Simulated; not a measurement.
A structure of PtS2 on PtS2 (PtS2 octahedral (1T); facing atoms over hollows or bridges) off equilibrium:

```
CELL_PARAMETERS angstrom
      3.54132     0.00000     0.00000
     -1.77066     3.06688     0.00000
      0.00000     0.00000    26.22000
ATOMIC_POSITIONS crystal
  S  0.66667 0.33333 0.34325
  Pt 0.00000 0.00000 0.39016
  S  0.33333 0.66667 0.43707
  S  0.66667 0.66667 0.56293
  Pt 0.33333 0.00000 0.60984
  S  0.00000 0.33333 0.65675
```

These are PBE+D3(BJ) (plane waves to 420 eV, PAW) values and carry that method's errors. Spin–orbit coupling is left out. Its k-point mesh 9×9×1, Fermi–Dirac width 0.01 eV. A dipole correction is on.

Q: What forces act on the atoms (eV/Å, in the order given)?

A: 
```csv
atom,Fx,Fy,Fz
S1,-0.020,0.007,-0.156
Pt2,0.025,-0.014,0.072
S3,-0.066,0.007,0.151
S4,0.066,0.007,-0.151
Pt5,-0.025,-0.014,-0.072
S6,0.020,0.007,0.156
```
